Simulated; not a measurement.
**SnSe2 under a change: biaxial strain −3.00 %, plane normal [001], relaxed out of plane**

Consider SnSe$_{2}$ in the CdI2 type structure (space group P-3m1, No. 164; a = 3.8402 Å, c = 6.0066 Å; layered, stacked along the Cartesian z axis). Axes: x lies along a and z along c of the hexagonal cell.

Modification: compressive biaxial strain of 3.00 % in the plane normal to [001], as in epitaxy on a mismatched substrate; the out-of-plane cell vector and the atoms relax.

Calculations: unnamed code, PBE-D3(BJ), PAW, cutoff 420 eV, no spin-orbit coupling. Γ-centred 10×10×6 mesh, Fermi–Dirac width 0.05 eV. Band edges are the extremes found on this mesh and along a band path. Some lie at general mesh points, so the true extrema may lie between them: the gaps are upper bounds, and the small shift of the indirect gap, even its sign, is not settled at this sampling.

| quantity | base | changed | shift |
|---|---|---|---|
| volume per atom | 25.57 Å³ | 24.78 Å³ | -0.79 Å³ |
| space group | P-3m1 (No. 164) | P-3m1 (No. 164) | – |
| shortest interatomic distance | 2.730 Å | 2.699 Å | -0.031 Å |
| pressure (mean of the normal stresses, compression positive) | 0.00 GPa | 2.59 GPa | +2.595 GPa |
| band gap | 0.36 eV | 0.43 eV | +0.064 eV |
| gap character | indirect, K–Γ (79 % along) → k = (0, 0.400, 1/3) in the run's primitive reciprocal basis | indirect, k = (0, 0.100, 0.167) in the run's primitive reciprocal basis → k = (0, -1/2, 1/3) in the run's primitive reciprocal basis | – |
| smallest direct gap | 0.82 eV | 1.12 eV | +0.30 eV |
| out-of-plane strain | – | +2.99 % | – |
| ratio −ε⊥/ε∥ | – | 1.00 | – |
| mean in-plane stress (compression positive) | – | +3.9 GPa | – |

Final structure (turned so that z lies along the plane normal):

```
SnSe2
1.0
    3.72497     0.00000     0.00000
    1.86249     3.22592     0.00000
    0.00000     0.00000     6.18619
Sn Se
1 2
Direct
  0.00000   0.00000   0.00000
  0.33333   0.33333   0.26369
  0.66667   0.66667   0.73631
```

Cost of the whole job for the changed cell (relaxation, final SCF and bands): around 40 core-seconds (rough).

Whether these cells are dynamically stable was not tested.
